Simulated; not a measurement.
Start of a relaxation of (Ge)7/(AlAs)7 zinc blende (110) superlattice on GaAs -2.0% (the substrate's cell is 0.1 % off cubic on its mesh, so the two in-plane strains differ):

```
CELL_PARAMETERS angstrom
      3.98289     0.00000     0.00000
      0.00000     5.62693     0.00000
      0.00000     0.00000    28.80541
ATOMIC_POSITIONS crystal
  Ge 0.00000 0.00000 0.00000
  Ge 0.50000 0.25000 0.00000
  Ge 0.50000 0.50000 0.07174
  Ge 0.00000 0.75000 0.07174
  Ge 0.00000 0.00000 0.14348
  Ge 0.50000 0.25000 0.14348
  Ge 0.50000 0.50000 0.21522
  Ge 0.00000 0.75000 0.21522
  Ge 0.00000 0.00000 0.28697
  Ge 0.50000 0.25000 0.28697
  Ge 0.50000 0.50000 0.35871
  Ge 0.00000 0.75000 0.35871
  Ge 0.00000 0.00000 0.43045
  Ge 0.50000 0.25000 0.43045
  Al 0.50000 0.50000 0.50188
  As 0.00000 0.75000 0.50188
  Al 0.00000 0.00000 0.57299
  As 0.50000 0.25000 0.57299
  Al 0.50000 0.50000 0.64411
  As 0.00000 0.75000 0.64411
  Al 0.00000 0.00000 0.71522
  As 0.50000 0.25000 0.71522
  Al 0.50000 0.50000 0.78634
  As 0.00000 0.75000 0.78634
  Al 0.00000 0.00000 0.85746
  As 0.50000 0.25000 0.85746
  Al 0.50000 0.50000 0.92857
  As 0.00000 0.75000 0.92857
```

The numbers are results of PBE (plane waves to 420 eV, PAW), not measurements. Spin–orbit coupling is left out. Its k-point mesh 8×6×1, Fermi–Dirac width 0.01 eV.

Held fixed: cell quantities a, b, angles; free forces relaxed under 0.02 eV/Å.

### Question
What does it relax into, and how much energy is released?

### Answer
The energy falls by 0.125 eV, and the end has space group Pmm2, which the start had and the run cannot lower.

```
CELL_PARAMETERS angstrom
      3.98289     0.00000     0.00000
      0.00000     5.62693     0.00000
      0.00000     0.00000    28.79112
ATOMIC_POSITIONS crystal
  Ge 0.00000 0.99422 0.00253
  Ge 0.50000 0.24821 0.99944
  Ge 0.50000 0.47867 0.07240
  Ge 0.00000 0.73330 0.07218
  Ge 0.00000 0.98098 0.14360
  Ge 0.50000 0.23546 0.14392
  Ge 0.50000 0.48079 0.21522
  Ge 0.00000 0.73531 0.21522
  Ge 0.00000 0.98098 0.28685
  Ge 0.50000 0.23546 0.28653
  Ge 0.50000 0.47867 0.35805
  Ge 0.00000 0.73330 0.35827
  Ge 0.00000 0.99422 0.42792
  Ge 0.50000 0.24821 0.43100
  Al 0.50000 0.50578 0.50114
  As 0.00000 0.76190 0.50182
  Al 0.00000 0.01453 0.57266
  As 0.50000 0.26804 0.57330
  Al 0.50000 0.51324 0.64427
  As 0.00000 0.76746 0.64387
  Al 0.00000 0.01302 0.71522
  As 0.50000 0.26729 0.71522
  Al 0.50000 0.51324 0.78618
  As 0.00000 0.76746 0.78658
  Al 0.00000 0.01453 0.85779
  As 0.50000 0.26804 0.85715
  Al 0.50000 0.50578 0.92931
  As 0.00000 0.76190 0.92863
```
